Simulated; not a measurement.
Abridged output:

```
Relaxation: its limit of steps is 50 (relax.max_steps)
Pseudopotential: Ni, paw, valence charge 18
Pseudopotential: Ge, paw, valence charge 14
Crystal: 8 atoms, lattice volume = 109.809 Å³
Basis set: ecut = 420 eV, 2155 PW (Γ), exchange–correlation on 80×48×80 points (8 copies of the dense FFT grid, shifted against one another)
Bands: 77, of which v1, the nominal top of the filled ones, is band 64 counted from 1 (63 counted from 0)
Symmetry: 4 space group operations
k-points: 295 of 936
Functional: x = pbe(κ = 0.804, μ = 0.2195149727645171), c = pbe(β = 0.06672455060314922)
SCF iter   1: F=—  HF=-40545.949143 eV  |F-HF|=—  |Δ(HF+E_count)|=         —  Δρ=1.76e-1  dr2=3.05e1  ethr=3.10e-3  ⟨swp⟩=5.4  Hψ=71142  notcnv=0  defer=264
SCF iter   2: F=—  HF=-40542.420001 eV  |F-HF|=—  |Δ(HF+E_count)|=    3.53e0  Δρ=4.54e-2  dr2=4.03e0  ethr=3.10e-3  ⟨swp⟩=3.4  Hψ=42922  notcnv=0  defer=1358
SCF 1 converged in 13 iterations: F = -40541.279107 eV  dr2 = 6.58e-11
relax step   1: F+E_penalty+E_count = -40541.27910654 eV  Δ(F+E_penalty+E_count) = +0.000e0 eV  max|allowed force component| = 1.290e-2 eV/Å  Δτ_max = 0.0000 Å  (13 SCF iters, accepted)
Crystal: 8 atoms, lattice volume = 109.809 Å³
SCF iter   1: F=—  HF=-40541.279125 eV  |F-HF|=—  |Δ(HF+E_count)|=         —  Δρ=1.27e-4  dr2=5.54e-6  ethr=4.54e-9  ⟨swp⟩=2.0  Hψ=67224  notcnv=0  defer=1311
SCF iter   2: F=—  HF=-40541.279155 eV  |F-HF|=—  |Δ(HF+E_count)|=   2.98e-5  Δρ=6.99e-5  dr2=2.20e-6  ethr=4.33e-9  ⟨swp⟩=1.0  Hψ=21404  notcnv=0  defer=1311
SCF 2 converged in 6 iterations: F = -40541.279155 eV  dr2 = 1.75e-10
relax step   2: F+E_penalty+E_count = -40541.27915471 eV  Δ(F+E_penalty+E_count) = -4.818e-5 eV  max|allowed force component| = 7.429e-3 eV/Å  Δτ_max = 0.0012 Å  (6 SCF iters, accepted)
Crystal: 8 atoms, lattice volume = 109.809 Å³
SCF iter   1: F=—  HF=-40541.279150 eV  |F-HF|=—  |Δ(HF+E_count)|=         —  Δρ=1.41e-4  dr2=7.71e-6  ethr=5.16e-8  ⟨swp⟩=4.2  Hψ=58779  notcnv=0  defer=1311
SCF iter   2: F=—  HF=-40541.279179 eV  |F-HF|=—  |Δ(HF+E_count)|=   2.90e-5  Δρ=7.78e-5  dr2=2.94e-6  ethr=6.03e-9  ⟨swp⟩=1.0  Hψ=26255  notcnv=0  defer=1311
SCF 3 converged in 6 iterations: F = -40541.279178 eV  dr2 = 2.36e-10
relax step   3: F+E_penalty+E_count = -40541.27917836 eV  Δ(F+E_penalty+E_count) = -2.365e-5 eV  max|allowed force component| = 3.342e-4 eV/Å  Δτ_max = 0.0014 Å  (6 SCF iters, accepted)
SCF converged after 6 iterations
[...]
Fermi energy:    14.933057 eV
--- Forces (eV/Å), atoms counted from 1 ---
  atom   1  Ni    -0.00012012    -0.00033423    -0.00004388
  atom   2  Ni    -0.00012012    -0.00033423     0.00004388
  atom   3  Ni     0.00012012     0.00033423     0.00004388
  atom   4  Ni     0.00012012     0.00033423    -0.00004388
  atom   5  Ge    -0.00014050    -0.00014459     0.00014377
  atom   6  Ge    -0.00014050    -0.00014459    -0.00014377
  atom   7  Ge     0.00014050     0.00014459    -0.00014377
  atom   8  Ge     0.00014050     0.00014459     0.00014377
--- Stress (GPa, compression-positive) ---
        0.166692      -2.814377      -0.000000
       -2.814377       0.199678      -0.000000
       -0.000000      -0.000000       0.036165
  P = ⅓ Tr σ = 0.1342 GPa (1.342 kbar)
--- Relaxed structure (3 steps of the walk, 3 accepted, 0 SCFs on fresh bases) ---
  atoms:
    - { symbol: Ni, position: [0.505466199246742, 0.2503187169515107, 0.6901754323432137] }
    - { symbol: Ni, position: [0.005466199246741771, 0.25031871695151076, 0.8098245676567863] }
    - { symbol: Ni, position: [0.4945338007532582, 0.7496812830484892, 0.3098245676567863] }
    - { symbol: Ni, position: [0.994533800753258, 0.7496812830484894, 0.19017543234321369] }
    - { symbol: Ge, position: [0.6898061449200947, 0.24929285452323274, 0.08687163026414614] }
    - { symbol: Ge, position: [0.18980614492009482, 0.24929285452323274, 0.4131283697358538] }
    - { symbol: Ge, position: [0.31019385507990516, 0.7507071454767671, 0.9131283697358538] }
    - { symbol: Ge, position: [0.8101938550799052, 0.7507071454767671, 0.5868716302641461] }
```

Task: What was computed, and what are the main results?

Result: NiGe, 8 atoms in the cell, with PBE, spin-orbit coupling left out, earlier PAW set. The last SCF converged to F = -40541.279178 eV, or -5067.6599 eV per atom, at a pressure of 0.13 GPa. The total energy compares only with runs of the same code, potentials and settings.

Without a gap, meshes like the base's 9×13×8 leave anisotropic stresses uncertain by several tenths of a GPa, and small strain energies with them. The cells carry an imposed strain or load. Stability against distortions was not tested. All final runs are without spin polarisation. The cell was made from NiGe (space group Pnma, No. 62; non-magnetic) by this change: tensor shear ε_xy = +1.36 %.

Keys are those of the program.
